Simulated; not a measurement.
Starting structure for the (100) surface of alpha tin, 2x1 dimers with Br on every atom (bottom of the slab: dihydride, held).

```
CELL_PARAMETERS angstrom
      9.41436     0.00000     0.00000
      0.00000     4.70718     0.00000
      0.00000     0.00000    31.50000
ATOMIC_POSITIONS crystal
  Sn 0.25000 0.00000 0.29706
  Sn 0.75000 0.00000 0.29706
  Sn 0.25000 0.50000 0.34990
  Sn 0.75000 0.50000 0.34990
  Sn 0.00000 0.50000 0.40273
  Sn 0.50000 0.50000 0.40273
  Sn 0.00000 0.00000 0.45556
  Sn 0.50000 0.00000 0.45556
  Sn 0.25000 0.00000 0.50840
  Sn 0.75000 0.00000 0.50840
  Sn 0.25000 0.50000 0.56123
  Sn 0.75000 0.50000 0.56123
  Sn 0.00000 0.50000 0.61406
  Sn 0.50000 0.50000 0.61406
  Sn 0.09645 0.00000 0.66110
  Sn 0.40355 0.00000 0.66110
  H  0.39362 0.00000 0.26130
  H  0.10638 0.00000 0.26130
  H  0.89362 0.00000 0.26130
  H  0.60638 0.00000 0.26130
  Br 0.00556 0.00000 0.73870
  Br 0.49444 0.00000 0.73870
```

These are PBE (plane waves to 420 eV, PAW) values and carry that method's errors.

Model: 22-atom slab, 15.0 Å thick at the start with caps and adatoms, 3x6x1 mesh, Fermi-Dirac 0.025 eV, dipole correction, 8 atoms held, the rest relaxed; held to the start's symmetry, so lower structures may exist; no spin, no spin-orbit, no U. Held atoms (counted from 1): 1, 2, 3, 4, 17, 18, 19, 20.

Problem. Which atoms move most when this structure relaxes, how far, and what energy is gained?

Solution. the energy falls by 0.13 eV. It is one candidate, not shown to be the stable structure of the face. Moves over a fifth of the largest (Å, atoms counted from 1):

```
atom     Δx    Δy     Δz
----  -----  ----  -----
Sn11   0.00  0.00  -0.17
Br21  -0.04  0.00  -0.16
Br22   0.04  0.00  -0.16
Sn9    0.00  0.00  -0.12
Sn13   0.09  0.00  -0.04
Sn14  -0.09  0.00  -0.04
Sn15  -0.03  0.00  -0.07
Sn16   0.03  0.00  -0.07
Sn12   0.00  0.00   0.07
Sn7   -0.03  0.00  -0.03
Sn8    0.03  0.00  -0.03
Sn10   0.00  0.00   0.04
```

Path of the relaxation:

```csv
step,E − E_final (eV),largest force component (eV/Å)
1,0.133,0.720
3,0.007,0.074
4,0.001,0.028
5,0.000,0.010
```
